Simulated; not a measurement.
The parent structure is CdS in the zinc blende structure (space group F-43m, No. 216).

```xyz
2
Lattice="0.0000 2.9633 2.9633 2.9633 0.0000 2.9633 2.9633 2.9633 0.0000" Properties=species:S:1:pos:R:3 pbc="T T T"
Cd     0.0000     0.0000     0.0000
S      1.4817     1.4817     1.4817
```

Cartesian axes are those of the cell as printed.

Level of theory: PBE, without spin-orbit coupling.

Base values:

The valence-band top at Γ is 0.00, 0.00, 0.00 eV and the pressure comes out as 0.00 GPa.

One thing is altered: a pure shear with ε_xy = ε_yx = 0.0200, atoms relaxed at fixed cell.

Estimate the effect on the valence-band top at Γ and pressure.

The valence-band top at Γ (three highest levels, from the VBM) becomes 0.00, -0.08, -0.15 eV (base: 0.00, 0.00, 0.00 eV); the pressure (mean of the normal stresses, compression positive) stays essentially unchanged (0.00 GPa against -0.02 GPa).

The levels and masses belong to the bands next to the band gap. The cells carry an imposed strain or load. Stability against distortions was not tested.
